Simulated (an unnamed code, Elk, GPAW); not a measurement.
**One structure in several programs: Hf3Co (Pm-3m, 4 atoms in the cell)**

Self-consistent single point.

```
CELL_PARAMETERS angstrom
      4.24227     0.00000     0.00000
      0.00000     4.24227     0.00000
      0.00000     0.00000     4.24227
ATOMIC_POSITIONS crystal
  Hf 0.00000 0.50000 0.50000
  Hf 0.50000 0.00000 0.50000
  Hf 0.50000 0.50000 0.00000
  Co 0.00000 0.00000 0.00000
```
Moments meant for the start (each program seeds them in its own way; μB, in the order of the atoms Hf Hf Hf Co): 0.0 0.0 0.0 3.0.

Shared settings, as the unnamed code writes them: kpoints.mp_grid.grid = 5 5 5; scf.occupations.method = gaussian; scf.occupations.width = 0.0073 Ry. Potentials and cutoffs stand in the table.

```
code                                                                                  model  pressure (GPa)  size of the net moment (μB/atom)    cutoff
------  -----------------------------------------------------------------------------------  --------------  --------------------------------  --------
Elk     LDA (PW92), all-electron FP-LAPW, Elk's shipped species files, default APW+lo basis               –                              0.13  rgkmax 7
unnamed                                                 LDA (PW92), PAW files made with PBE           -9.72                              0.14   30.9 Ry
GPAW                          LDA (Perdew-Wang 92), GPAW PAW datasets LDA (gpaw-data 1.0.1)           -9.37                              0.14    800 eV
```

A dash marks a value that a program does not give, or that is left out as unsure.

On the unnamed code's run: spin-orbit coupling is off. The moments shrank to a small part of their start, a low-spin state that need not be the lowest.

The spread over the programs that give each value: pressure within 0.35 GPa; size of the net moment within 0.01 μB/atom.

Elk treats all electrons, but the usual bases taken here (sphere radii, linearisation, local orbitals, empty states) were not tested for convergence, so the values are no reference for the others. The unnamed code's pressure is given at a fixed set of plane waves, as the other plane-wave codes print theirs; with its correction for the finite basis it is -9.67 GPa.

On the base mesh (6 6 6) the same programs gave: the unnamed code pressure -10.06 GPa; GPAW pressure -9.71 GPa.

On the base mesh the unnamed code's net moment vanishes, so the small moment in the table isn't converged with the mesh and doesn't show that the crystal is magnetic. The pressures also differ from the base mesh's: the table compares the programs at equal settings.

The starting cell comes from a database of computed structures (which also holds hypothetical and non-ambient phases and stackings), without a prior relaxation at this level.

Left out of this page: ABINIT (with a known weakness of the program).

Keys are those of the unnamed code.
